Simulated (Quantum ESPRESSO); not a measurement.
Worked example: zone-centre phonon calculation of FeIr3 (I4/mmm, 4 atoms in the cell) in Quantum ESPRESSO.

Level of theory: LDA (PZ), PSlibrary ultrasoft (LDA) pseudopotentials (plane waves; Quantum ESPRESSO 7.5).

```yaml
crystal:
  lattice:
    - [1.89891, -1.89891, 3.78368]
    - [1.89891, 1.89891, 3.78368]
    - [-1.89891, -1.89891, 3.78368]
  atoms:
    - { symbol: Fe, position: [0.00000, 0.00000, 0.00000], spin: 4.0 }
    - { symbol: Ir, position: [0.50000, 0.25000, 0.75000] }
    - { symbol: Ir, position: [0.50000, 0.75000, 0.25000] }
    - { symbol: Ir, position: [0.00000, 0.50000, 0.50000] }
```
(The spins are starting values, not results.)

Reference input (self-consistent single point, DFT, LDA (PZ), plane waves, PSlibrary ultrasoft (LDA) pseudopotentials): ecutwfc = 55 Ry; ecutrho = 550 Ry; occupations = smearing; smearing = gauss; degauss = 0.0073499 Ry; nspin = 2; potentials = {Fe: Fe.pz-n-rrkjus_psl.1.0.0.UPF, Ir: Ir.pz-n-rrkjus_psl.1.0.0.UPF}; K_POINTS = automatic 6 6 6 0 0 0; conv_thr = 1e-11 Ry; mixing_beta = 0.3. This run's input differs from it in these lines:

```diff
@@ -14,4 +14,4 @@
    ntyp = 2
-   ecutwfc = 55
-   ecutrho = 550
+   ecutwfc = 28
+   ecutrho = 280
    occupations = 'smearing'
```

Step 2 (ph.x):

```fortran
phonons at the zone centre
&inputph
   prefix = 'feir3'
   outdir = './tmp'
   tr2_ph = 1.0d-14
   fildyn = 'dyn.G'
/
0.0 0.0 0.0
```

Step 3 (dynmat.x):

```fortran
&input
   fildyn = 'dyn.G'
   asr = 'crystal'
/
```

Output, abridged:

Output of step 1:

```
     Self-consistent Calculation

     iteration #  1     ecut=    28.00 Ry     beta= 0.30

     Threshold (ethr) on eigenvalues was too large:
     Diagonalizing with lowered threshold

     total energy              =    -224.18346528 Ry
     estimated scf accuracy    <       0.32787134 Ry

     total magnetization       =     2.93 Bohr mag/cell
     absolute magnetization    =     3.05 Bohr mag/cell

     iteration #  2     ecut=    28.00 Ry     beta= 0.30

     total energy              =    -224.11703765 Ry
     estimated scf accuracy    <       3.98652642 Ry

     total magnetization       =     1.26 Bohr mag/cell
   [... lines left out ...]

     iteration # 21     ecut=    28.00 Ry     beta= 0.30

     total energy              =    -224.31317765 Ry
     estimated scf accuracy    <          3.4E-11 Ry

     total magnetization       =     2.28 Bohr mag/cell
     absolute magnetization    =     2.45 Bohr mag/cell

     iteration # 22     ecut=    28.00 Ry     beta= 0.30

     Magnetic moment per site  (integrated on atomic sphere of radius R)
     atom   1 (R=0.291)  charge=  6.9301  magn=  2.0951
     atom   2 (R=0.291)  charge=  6.7597  magn=  0.1040
     atom   3 (R=0.291)  charge=  6.7597  magn=  0.1040
     atom   4 (R=0.291)  charge=  6.7396  magn=  0.0031
     End of self-consistent calculation

     the Fermi energy is    17.4381 ev

!    total energy              =    -224.31317765 Ry
     estimated scf accuracy    <          3.8E-12 Ry
     smearing contrib. (-TS)   =      -0.00172871 Ry
     internal energy E=F+TS    =    -224.31144893 Ry

     total magnetization       =     2.28 Bohr mag/cell
     absolute magnetization    =     2.45 Bohr mag/cell

     convergence has been achieved in  22 iterations

     Forces acting on atoms (cartesian axes, Ry/au):

     atom    1 type  1   force =    -0.00000000    0.00000000    0.00000000
   [... zero for the other atoms too ...]

     Total force =     0.000000     Total SCF correction =     0.000000

          total   stress  (Ry/bohr**3)                   (kbar)     P=     -203.99
  -0.00139151  -0.00000000   0.00000000         -204.70       -0.00        0.00
  -0.00000000  -0.00139151  -0.00000000           -0.00     -204.70       -0.00
   0.00000000  -0.00000000  -0.00137712            0.00       -0.00     -202.58

   JOB DONE.
```

Output of step 2:

```
     Reading xml data from directory:

     ./tmp/feir3.save/
     file Fe.pz-n-rrkjus_psl.1.0.0.UPF: wavefunction(s)  3D renormalized
     file Ir.pz-n-rrkjus_psl.1.0.0.UPF: wavefunction(s)  5D renormalized

     G-vector sticks info
     --------------------
     sticks:   dense  smooth     PW     G-vecs:    dense   smooth      PW
     Sum        1285     511    183                29175     7377    1647

     Reading collected, re-writing distributed wavefunctions in ./tmp/

     Number and degeneracy of irreps per q-point
       N         xq(1)         xq(2)         xq(3)   N irreps
       1   0.000000000   0.000000000   0.000000000       8
        1   2   1   1   1   2   2   2

     Calculation of q =    0.0000000   0.0000000   0.0000000

     phonons at the zone centre

   [... lines left out ...]
     There are    8 irreducible representations

     Representation     1      1 modes -  To be done

     Representation     2      2 modes -  To be done

     Representation     3      1 modes -  To be done

     Representation     4      1 modes -  To be done

     Representation     5      1 modes -  To be done

     Representation     6      2 modes -  To be done

     Representation     7      2 modes -  To be done

     Representation     8      2 modes -  To be done

     Alpha used in Ewald sum =   2.6000
     Representation #   1 mode #   1

     Self-consistent Calculation

      iter #   1   av.it.:  11.1
      thresh= 1.000E-02 alpha_mix =  0.700 |ddv_scf|^2 =  1.109E-06

      iter #   2   av.it.:  21.7
      thresh= 1.053E-04 alpha_mix =  0.700 |ddv_scf|^2 =  2.738E-07

   [... 3 blocks of this kind left out ...]

      iter #   6   av.it.:  22.5
      thresh= 2.264E-08 alpha_mix =  0.700 |ddv_scf|^2 =  4.757E-15
     End of self-consistent calculation

     Convergence has been achieved

     Representation #   2 modes #   2   3

     Self-consistent Calculation

      iter #   1   av.it.:  12.6
      thresh= 1.000E-02 alpha_mix =  0.700 |ddv_scf|^2 =  6.102E-07

      iter #   2   av.it.:  25.1
      thresh= 7.811E-05 alpha_mix =  0.700 |ddv_scf|^2 =  2.069E-07

   [... 2 blocks of this kind left out ...]

      iter #   5   av.it.:  26.1
      thresh= 7.116E-08 alpha_mix =  0.700 |ddv_scf|^2 =  9.477E-15

     End of self-consistent calculation

     Convergence has been achieved

   [... 5 blocks of this kind left out ...]

     Representation #   8 modes #  11  12

     Self-consistent Calculation

      iter #   1   av.it.:  11.6
      thresh= 1.000E-02 alpha_mix =  0.700 |ddv_scf|^2 =  4.326E-07

      iter #   2   av.it.:  24.7
   [... lines left out ...]

     freq (   1-   1) =         -3.4  [cm-1]   --> A_2u X_4' M_4'  I
     freq (   2-   3) =         -2.1  [cm-1]   --> E_u  X_5' M_5'  I
     freq (   4-   5) =        123.6  [cm-1]   --> E_u  X_5' M_5'  I
     freq (   6-   6) =        140.0  [cm-1]   --> B_1g X_2  M_2   R
     freq (   7-   7) =        164.7  [cm-1]   --> A_2u X_4' M_4'  I
     freq (   8-   9) =        169.5  [cm-1]   --> E_g  X_5  M_5   R
     freq (  10-  11) =        183.7  [cm-1]   --> E_u  X_5' M_5'  I
     freq (  12-  12) =        201.6  [cm-1]   --> A_2u X_4' M_4'  I
   JOB DONE.
```

Output of step 3:

```
     diagonalizing the dynamical matrix ...

 q =      0.00000000     0.00000000     0.00000000
 **************************************************************************
     freq (    1) =       0.000000 [THz] =       0.000002 [cm-1]
 ( -0.437571   0.000000     0.241933   0.000000     0.000000  -0.000000   )
 ( -0.437571   0.000000     0.241933   0.000000     0.000000   0.000000   )
 ( -0.437571   0.000000     0.241933   0.000000    -0.000000   0.000000   )
 ( -0.437571   0.000000     0.241933   0.000000     0.000000   0.000000   )
     freq (    2) =       0.000000 [THz] =       0.000003 [cm-1]
 (  0.000000   0.000000     0.000000   0.000000     0.500000  -0.000000   )
 (  0.000000   0.000000     0.000000   0.000000     0.500000   0.000000   )
   [... lines left out ...]
 (  0.005405   0.000000     0.030415   0.000000     0.000000   0.000000   )
     freq (   12) =       6.042639 [THz] =     201.560731 [cm-1]
 (  0.000000   0.000000     0.000000   0.000000    -0.898855   0.000000   )
 (  0.000000   0.000000     0.000000   0.000000    -0.080943   0.000000   )
 (  0.000000   0.000000     0.000000   0.000000    -0.080943   0.000000   )
 (  0.000000   0.000000    -0.000000   0.000000     0.423031   0.000000   )
 **************************************************************************
```

The run converged in 22 iterations.  The full log also holds: “c_bands:  4 eigenvalues not converged”.

Summary of the result:
| Property | Result |
|---|---|
| Free energy E − TS | -3051.9363 eV |
| Fermi level (on the code's own zero) | 17.44 eV |
| Pressure | -20.40 GPa |
| Size of the cell's spin moment | 2.28 μB |
| Site moments (μB, in the program's spheres or projections) | Fe 2.10, Ir 0.10, Ir 0.10, Ir 0.00 |
| Zone-centre frequencies (cm⁻¹; negative means imaginary) | 0, 0, 0, 124, 124, 140, 165, 170, 170, 184, 184, 202 |

The starting cell comes from a database of computed structures (which also holds hypothetical and non-ambient phases and stackings), without a prior relaxation at this level. Its lattice was rescaled by up to half a per cent. Spin-orbit coupling is off. The cutoff of 28 Ry is too low for the pressure: the reference input at 55 Ry gives -11.77 GPa, and a cell moment of 2.38 μB. With one magnetic atom in the cell only a parallel order is possible.

These are the values that this program gave, and no reference: phonons of magnets with augmentation charges are unreliable in this version.
